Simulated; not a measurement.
Consider a 40-atom cell of (In,Ga)2O3 started in the bixbyite structure, site fractions In 0.875, Ga 0.125, short-range order +0.05 in the first shell of the mixed sites (0 is random, a negative value favours unlike neighbours), space group P1 at the end. Its start:

```yaml
crystal:
  lattice:
    - [-5.09280, 5.09164, 5.08878]
    - [5.09445, -5.09625, 5.09504]
    - [5.08876, 5.09222, -5.09339]
  atoms:
    - { symbol: In, position: [0.50140, 0.99768, 0.00543] }
    - { symbol: In, position: [0.49977, 0.49960, 0.50225] }
    - { symbol: In, position: [0.99777, 0.50607, 0.00307] }
    - { symbol: In, position: [0.99799, 0.99780, 0.49105] }
    - { symbol: In, position: [0.71753, 0.47089, 0.24570] }
    - { symbol: In, position: [0.74395, 0.27869, 0.52958] }
    - { symbol: In, position: [0.24868, 0.21358, 0.96959] }
    - { symbol: In, position: [0.52811, 0.75329, 0.27826] }
    - { symbol: In, position: [0.97206, 0.24401, 0.21853] }
    - { symbol: In, position: [0.78317, 0.02871, 0.75307] }
    - { symbol: Ga, position: [0.75295, 0.77601, 0.02643] }
    - { symbol: In, position: [0.46429, 0.24913, 0.71532] }
    - { symbol: In, position: [0.24953, 0.72209, 0.46963] }
    - { symbol: In, position: [0.02974, 0.75172, 0.79071] }
    - { symbol: In, position: [0.28563, 0.53570, 0.75557] }
    - { symbol: Ga, position: [0.21615, 0.97139, 0.25165] }
    - { symbol: O, position: [0.50634, 0.23035, 0.96455] }
    - { symbol: O, position: [0.45153, 0.21774, 0.44579] }
    - { symbol: O, position: [0.26834, 0.00852, 0.05949] }
    - { symbol: O, position: [0.03262, 0.49175, 0.76555] }
    - { symbol: O, position: [0.22717, 0.27137, 0.73711] }
    - { symbol: O, position: [0.45667, 0.47028, 0.22812] }
    - { symbol: O, position: [0.74098, 0.22728, 0.27151] }
    - { symbol: O, position: [0.99077, 0.95342, 0.72364] }
    - { symbol: O, position: [0.77006, 0.72720, 0.23855] }
    - { symbol: O, position: [0.55830, 0.54495, 0.78452] }
    - { symbol: O, position: [0.73375, 0.96895, 0.95860] }
    - { symbol: O, position: [0.96809, 0.50967, 0.23948] }
    - { symbol: O, position: [0.53086, 0.77185, 0.54122] }
    - { symbol: O, position: [0.26255, 0.77758, 0.73288] }
    - { symbol: O, position: [0.94901, 0.73403, 0.99937] }
    - { symbol: O, position: [0.23341, 0.96447, 0.49942] }
    - { symbol: O, position: [0.76995, 0.54276, 0.53204] }
    - { symbol: O, position: [0.49992, 0.76454, 0.03468] }
    - { symbol: O, position: [0.04329, 0.27459, 0.01004] }
    - { symbol: O, position: [0.76458, 0.03339, 0.48965] }
    - { symbol: O, position: [0.23022, 0.45816, 0.47090] }
    - { symbol: O, position: [0.27132, 0.75974, 0.22618] }
    - { symbol: O, position: [0.02627, 0.04205, 0.26852] }
    - { symbol: O, position: [0.72528, 0.25899, 0.77235] }
```

The mixing enthalpy is taken against the end members in the bixbyite type (which need not be the stable form of Ga2O3), relaxed in the same cell and mesh.

The numbers are results of PBE (plane waves to 420 eV, PAW), not measurements. Scalar-relativistic, without spin–orbit coupling; PBE gaps are too small against experiment. Its k-point mesh 3×3×3, Fermi–Dirac width 0.01 eV.

```
end member  weight  volume per atom (Å³)  PBE gap (eV)
----------  ------  --------------------  ------------
In2O3        0.875                 13.62          0.94
Ga2O3        0.125                 10.39          2.26
```

Task: Predict the alloy's volume, bond lengths, mixing enthalpy and gap.

Result: The volume per atom comes out as 13.19 Å³ and the In–O bonds is 2.211 Å on average, from 2.119 to 2.305 (84). The Ga–O bonds is 2.083 Å on average, from 1.972 to 2.243 (12). The mixing enthalpy per site of the mixed sublattice is 41 meV, the departure of the mean lattice parameter from Vegard's line comes out as under 0.15 %, inside the noise of the relaxations and the PBE gap over the mesh and listed points off it comes out as 0.96 eV.
